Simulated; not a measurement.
This concerns the energy change on adding Cu to slab B from Cu (fcc). Reaction: cell B + Cu (fcc) → cell A. The sign is products less reactants.

Cell A: a slab of Cu (fcc, Fm-3m) cut along (100), 46 atoms, square cell of 7.70 Å (59.3 Å²), symmetry P4mm within 0.02 Å, 8.8 Å thick under 16 Å of vacuum, in-plane vectors held at the crystal's; planes from bottom to top: Cu9 × 5 | Cu, its two faces unlike (dipole correction applied); added, foreign or displaced atoms, above the top plane: Cu bound to 4 Cu at 2.42 Å; against B it holds Cu more, on a cell with nine atoms a plane; spin state with PBE: run without spin, k-point mesh 5×5×1.
```yaml
crystal:
  lattice:
    - [7.70007, 0.00000, 0.00000]
    - [0.00000, 7.70007, 0.00000]
    - [0.00000, 0.00000, 25.06709]
  atoms:
    - { symbol: Cu, position: [0.00000, 0.00000, 0.32110] }
    - { symbol: Cu, position: [0.33349, 0.00000, 0.32110] }
    - { symbol: Cu, position: [0.66651, 0.00000, 0.32110] }
    - { symbol: Cu, position: [0.00000, 0.33349, 0.32110] }
    - { symbol: Cu, position: [0.33324, 0.33324, 0.32090] }
    - { symbol: Cu, position: [0.66676, 0.33324, 0.32090] }
    - { symbol: Cu, position: [0.00000, 0.66651, 0.32110] }
    - { symbol: Cu, position: [0.33324, 0.66676, 0.32090] }
    - { symbol: Cu, position: [0.66676, 0.66676, 0.32090] }
    - { symbol: Cu, position: [0.16655, 0.16655, 0.39119] }
    - { symbol: Cu, position: [0.50000, 0.16684, 0.39113] }
    - { symbol: Cu, position: [0.83345, 0.16655, 0.39119] }
    - { symbol: Cu, position: [0.16684, 0.50000, 0.39113] }
    - { symbol: Cu, position: [0.50000, 0.50000, 0.39119] }
    - { symbol: Cu, position: [0.83316, 0.50000, 0.39113] }
    - { symbol: Cu, position: [0.16655, 0.83345, 0.39119] }
    - { symbol: Cu, position: [0.50000, 0.83316, 0.39113] }
    - { symbol: Cu, position: [0.83345, 0.83345, 0.39119] }
    - { symbol: Cu, position: [0.00000, 0.00000, 0.46454] }
    - { symbol: Cu, position: [0.33314, 0.00000, 0.46390] }
    - { symbol: Cu, position: [0.66686, 0.00000, 0.46390] }
    - { symbol: Cu, position: [0.00000, 0.33314, 0.46390] }
    - { symbol: Cu, position: [0.33303, 0.33303, 0.46414] }
    - { symbol: Cu, position: [0.66697, 0.33303, 0.46414] }
    - { symbol: Cu, position: [0.00000, 0.66686, 0.46390] }
    - { symbol: Cu, position: [0.33303, 0.66697, 0.46414] }
    - { symbol: Cu, position: [0.66697, 0.66697, 0.46414] }
    - { symbol: Cu, position: [0.16727, 0.16727, 0.53705] }
    - { symbol: Cu, position: [0.50000, 0.16693, 0.53676] }
    - { symbol: Cu, position: [0.83273, 0.16727, 0.53705] }
    - { symbol: Cu, position: [0.16693, 0.50000, 0.53676] }
    - { symbol: Cu, position: [0.50000, 0.50000, 0.53634] }
    - { symbol: Cu, position: [0.83307, 0.50000, 0.53676] }
    - { symbol: Cu, position: [0.16727, 0.83273, 0.53705] }
    - { symbol: Cu, position: [0.50000, 0.83307, 0.53676] }
    - { symbol: Cu, position: [0.83273, 0.83273, 0.53705] }
    - { symbol: Cu, position: [0.00000, 0.00000, 0.60704] }
    - { symbol: Cu, position: [0.33358, 0.00000, 0.60711] }
    - { symbol: Cu, position: [0.66642, 0.00000, 0.60711] }
    - { symbol: Cu, position: [0.00000, 0.33358, 0.60711] }
    - { symbol: Cu, position: [0.33093, 0.33093, 0.60850] }
    - { symbol: Cu, position: [0.66907, 0.33093, 0.60850] }
    - { symbol: Cu, position: [0.00000, 0.66642, 0.60711] }
    - { symbol: Cu, position: [0.33093, 0.66907, 0.60850] }
    - { symbol: Cu, position: [0.66907, 0.66907, 0.60850] }
    - { symbol: Cu, position: [0.50000, 0.50000, 0.67121] }
```

Cell B: a slab of Cu (fcc, Fm-3m) cut along (100), 45 atoms, square cell of 7.70 Å (59.3 Å²), symmetry P4/mmm within 0.02 Å, 7.2 Å thick under 16 Å of vacuum, in-plane vectors held at the crystal's; planes from bottom to top: Cu9 × 5; all atoms within 0.5 Å of the crystal's sites, so no reconstruction; spin state with PBE: run without spin, k-point mesh 5×5×1.
```yaml
crystal:
  lattice:
    - [7.70007, 0.00000, 0.00000]
    - [0.00000, 7.70007, 0.00000]
    - [0.00000, 0.00000, 23.25970]
  atoms:
    - { symbol: Cu, position: [0.00000, 0.00000, 0.34570] }
    - { symbol: Cu, position: [0.33333, 0.00000, 0.34570] }
    - { symbol: Cu, position: [0.66667, 0.00000, 0.34570] }
    - { symbol: Cu, position: [0.00000, 0.33333, 0.34570] }
    - { symbol: Cu, position: [0.33333, 0.33333, 0.34570] }
    - { symbol: Cu, position: [0.66667, 0.33333, 0.34570] }
    - { symbol: Cu, position: [0.00000, 0.66667, 0.34570] }
    - { symbol: Cu, position: [0.33333, 0.66667, 0.34570] }
    - { symbol: Cu, position: [0.66667, 0.66667, 0.34570] }
    - { symbol: Cu, position: [0.16667, 0.16667, 0.42142] }
    - { symbol: Cu, position: [0.50000, 0.16667, 0.42142] }
    - { symbol: Cu, position: [0.83333, 0.16667, 0.42142] }
    - { symbol: Cu, position: [0.16667, 0.50000, 0.42142] }
    - { symbol: Cu, position: [0.50000, 0.50000, 0.42142] }
    - { symbol: Cu, position: [0.83333, 0.50000, 0.42142] }
    - { symbol: Cu, position: [0.16667, 0.83333, 0.42142] }
    - { symbol: Cu, position: [0.50000, 0.83333, 0.42142] }
    - { symbol: Cu, position: [0.83333, 0.83333, 0.42142] }
    - { symbol: Cu, position: [0.00000, 0.00000, 0.50000] }
    - { symbol: Cu, position: [0.33333, 0.00000, 0.50000] }
    - { symbol: Cu, position: [0.66667, 0.00000, 0.50000] }
    - { symbol: Cu, position: [0.00000, 0.33333, 0.50000] }
    - { symbol: Cu, position: [0.33333, 0.33333, 0.50000] }
    - { symbol: Cu, position: [0.66667, 0.33333, 0.50000] }
    - { symbol: Cu, position: [0.00000, 0.66667, 0.50000] }
    - { symbol: Cu, position: [0.33333, 0.66667, 0.50000] }
    - { symbol: Cu, position: [0.66667, 0.66667, 0.50000] }
    - { symbol: Cu, position: [0.16667, 0.16667, 0.57858] }
    - { symbol: Cu, position: [0.50000, 0.16667, 0.57858] }
    - { symbol: Cu, position: [0.83333, 0.16667, 0.57858] }
    - { symbol: Cu, position: [0.16667, 0.50000, 0.57858] }
    - { symbol: Cu, position: [0.50000, 0.50000, 0.57858] }
    - { symbol: Cu, position: [0.83333, 0.50000, 0.57858] }
    - { symbol: Cu, position: [0.16667, 0.83333, 0.57858] }
    - { symbol: Cu, position: [0.50000, 0.83333, 0.57858] }
    - { symbol: Cu, position: [0.83333, 0.83333, 0.57858] }
    - { symbol: Cu, position: [0.00000, 0.00000, 0.65430] }
    - { symbol: Cu, position: [0.33333, 0.00000, 0.65430] }
    - { symbol: Cu, position: [0.66667, 0.00000, 0.65430] }
    - { symbol: Cu, position: [0.00000, 0.33333, 0.65430] }
    - { symbol: Cu, position: [0.33333, 0.33333, 0.65430] }
    - { symbol: Cu, position: [0.66667, 0.33333, 0.65430] }
    - { symbol: Cu, position: [0.00000, 0.66667, 0.65430] }
    - { symbol: Cu, position: [0.33333, 0.66667, 0.65430] }
    - { symbol: Cu, position: [0.66667, 0.66667, 0.65430] }
```

Reference: Cu (fcc, Fm-3m), 9 atoms in the cell, the relaxed perfect crystal repeated, atoms not moved again; spin state with PBE: run without spin, k-point mesh 5×5×20 on the run's own vectors.

Plane-wave PAW calculations with the program, its default PAW set, cutoff 420 eV, 500 eV for r2SCAN. The structures are at rest with PBE, within the held lattices; other levels are single points on them. Neutral cells; Fermi-Dirac smearing of at most 0.10 eV in the solids, energies taken to zero width. The lattices are those relaxed with PBE, so at other levels the solids can be strained, which adds to the spread. Larger cells are relaxed from a start prepared with the learned potential CHGNet, on a coarser mesh till forces fall under 0.03 eV/Å, which some starts already meet. A dispersion term (D3(BJ), or D4 for r2SCAN) was computed beside these levels and is taken off wherever the name lacks it. The PAW files were made for PBE and serve at the other functionals too. Space groups of crystals are read within 0.01 Å. Static lattices, no vibrational contributions. No structure search was made; lower ones may exist. Values are for these cell sizes. Cell A has symmetry P4mm within 0.02 Å and got no random move, so less symmetric positions, which may lie lower, weren't tried.

### Question
What is the computed value (PBE)?

### Answer
0.62 eV, for cell B + Cu (fcc) → cell A.

### Question
How does the value move with the functional?

### Answer
```json
[
 {"Functional": "r2SCAN", "value (eV)": "0.68", "less PBE": "0.06"}
]
```

The levels shown span 0.06 eV, from PBE (0.62) to r2SCAN (0.68).
